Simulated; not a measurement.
MgTe: strain along the normal

MgTe (zinc blende, F-43m, 34.477 Å³/atom at rest) under an equal strain ε in the (001) plane with the normal axis free, as in a coherent film. PBE in a plane-wave DFT program (PAW, default set), 420 eV, 9×9×9 Γ-centred mesh, Fermi-Dirac smearing 0.05 eV; ions are relaxed within the symmetry of each cell.

Here s stands for strain and y for normal strain.

```csv
strain (%),normal strain (%)
-3.00,?
-1.50,1.90
-1.00,1.27
-0.50,0.63
0.00,0.00
0.50,-0.68
1.00,-1.34
1.50,-2.03
```

Using a straight line, estimate the missing y at s = -3.00 from the other rows, showing the fit.

Means: s 0, y -0.036. About the means, the sum of products is -9.1600 and the sum of squares of s is 7.0000; the slope is their ratio. Least squares gives y = -0.036 - 1.3086·s. Residuals (row less fit): -0.027, -0.003, 0.012, 0.036, 0.010, 0.005, -0.031; standard error 0.026 (degrees of freedom: 5). The slope, -1.31 ± 0.01, is the elastic response of the normal axis, −2C12/C11 for this plane. At the withheld row, y = -0.036 - 1.3086 × (-3.0) = 3.890%. The calculation gives 3.74%, 0.150% below the prediction (2.6 % of the range of y in the table). The row lies outside the fitted rows, so this is an extrapolation. From the scatter of the fitted rows alone, a prediction at this place has a standard error of 0.040%, so the miss is 3.8 times that.

One order more, fitted to all 13 runs of the series, follows them closely, so the miss is mostly the next term of a smooth law. MgTe stands in this structure, whereas wurtzite is the usual form. Rows are the converged runs of the series near zero and its far end; series whose fitted rows scatter by over a few per cent of the range, as at a crossing or softening among them, aren't shown in this form. Most that stay on the fit to the last digits aren't either.
